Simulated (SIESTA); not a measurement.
Checking a run of SIESTA on a hypothetical neutral PbCl3 (P6_3/mmc, 16 atoms in the cell): the lead chloride framework of a hybrid compound, with its cations left out. The aim is a self-consistent single point with DFT, LDA PW92, numerical atomic orbitals DZP, PseudoDojo LDA standard norm-conserving potentials (rewritten from UPF to PSML).

Cell that was meant: a = 8.3732 Å, b = 8.3732 Å, c = 13.9808 Å, α = 90.00°, β = 90.00°, γ = 120.00°.

Part of the input:

```
%endblock kgrid.MonkhorstPack
OccupationFunction           FD
ElectronicTemperature        50.0 meV
NetCharge                    -1.0

MaxSCFIterations             150
SCF.Mixer.Method             Broyden
```

Output, abridged:

```
reinit: Reading from file input.fdf

reinit: System Name: PbCl3
reinit: System Label: pbcl3

   [... lines left out ...]

outcell: Cell vector modules (Ang)   :    8.373200    8.373200   13.980800
outcell: Cell angles (23,13,12) (deg):     90.0000     90.0000    120.0000
outcell: Cell volume (Ang**3)        :    848.8786
new_DM -- step:     1
Initializing Density Matrix...

Attempting to read DM from file... Failed...
DM filled with atomic data:
Note: For starting DM, Qtot, Tr[D*S] =        141.00000000        140.00000000

InitMesh: MESH = 90 x 90 x 180 = 1458000
InitMesh: Mesh cutoff (required, used) =   400.000   425.738 Ry

stepf: Fermi-Dirac step function
        iscf     Eharris(eV)        E_KS(eV)     FreeEng(eV)     dDmax    Ef(eV) dHmax(eV)
   scf:    1   -13005.022032   -12999.377038   -12999.472535  0.456337 -5.330197  8.578291
   scf:    2   -12940.530818   -12984.481728   -12984.672179  0.463331 -6.370007  9.164831
   scf:    3   -13008.786432   -13004.847332   -13004.942948  0.397294 -6.131197  1.917297
   scf:    4   -13005.231516   -13005.069950   -13005.165137  0.035425 -6.317283  0.698635
   scf:    5   -13005.181228   -13005.158539   -13005.255251  0.039893 -6.554041  0.194126
   [... 12 lines left out ...]
   scf:   18   -13005.168543   -13005.168543   -13005.266747  0.000019 -6.559584  0.000227
   scf:   19   -13005.168543   -13005.168543   -13005.266747  0.000015 -6.559586  0.000172
   scf:   20   -13005.168543   -13005.168543   -13005.266747  0.000012 -6.559587  0.000142
   scf:   21   -13005.168543   -13005.168543   -13005.266747  0.000010 -6.559588  0.000127
SCF Convergence by DM+H criterion
max |DM_out - DM_in|         :     0.0000099482
max |H_out - H_in|      (eV) :     0.0001272766
SCF cycle converged after 21 iterations

Using DM_out to compute the final energy and forces

siesta: E_KS(eV) =           -13005.1685

siesta: E_KS - E_eggbox =    -13005.1685

siesta: Atomic forces (eV/Ang):
     1    0.000025   -0.000015   -0.110506
     2   -0.000025    0.000015   -0.110452
     3    0.000025   -0.000015    0.110551
     4   -0.000025    0.000015    0.110407
     5    0.920326   -0.531351    0.000018
     6    0.920269    0.531313   -0.000018
     7   -0.000004    1.062724    0.000018
     8   -0.920247    0.531305   -0.000018
     9   -0.920348   -0.531359    0.000018
    10    0.000004   -1.062633   -0.000018
   [... lines left out ...]
siesta: FreeEng =    -13005.266747
   [... lines left out ...]
siesta:     0.000000    0.022158   -0.000000
siesta:    -0.000000   -0.000000    0.028547

siesta: Cell volume =        848.878608 Ang**3

siesta: Pressure (static):
siesta:                Solid            Molecule  Units
siesta:          -0.00026453         -0.00020390  Ry/Bohr**3
siesta:          -0.02428771         -0.01872108  eV/Ang**3
siesta:         -38.91320711        -29.99448467  kBar
```

Q: Can these results be used? Check the input.

A: The run is not sound. The fault is an unintended net charge. A charged periodic cell changes the electron count and is neutralised by a uniform background, so energy, forces and pressure belong to another system. To fix it, remove the charge. The run converged in 21 iterations without an error; against the sound input the pressure goes from -4.34 to -3.89 GPa and the largest force goes from 1.181 to 1.063 eV/Å. The full log also holds: “madelung: WARNING: Charged system, but not an atom or molecule.” and “madelung: WARNING: Energy correction terms can not be applied.”.

The sound input it was made from differs as follows (other fixes are possible):
```diff
-NetCharge                    -1.0
```

With that input, the run converged in 16 iterations: free energy E − TS -12998.5300 eV; pressure -4.34 GPa; largest force (vector length) 1.181 eV/Å (DFT, LDA PW92, numerical atomic orbitals DZP, PseudoDojo LDA standard norm-conserving potentials (rewritten from UPF to PSML)).

On the sound input: the starting cell comes from a database of published, mostly measured structures (it also holds non-ambient and calculated ones), without a prior relaxation at this level. The cations of the real compound are missing, so the neutral framework lacks the electrons they would give, and its energy, forces and pressure are not those of the real compound. Spin polarisation and spin-orbit coupling are off. Values carry the incompleteness of an atom-centred basis. With a pressure of about -4 GPa the cell is away from its equilibrium volume at this level. Forces in this geometry exceed 1 eV/Å.
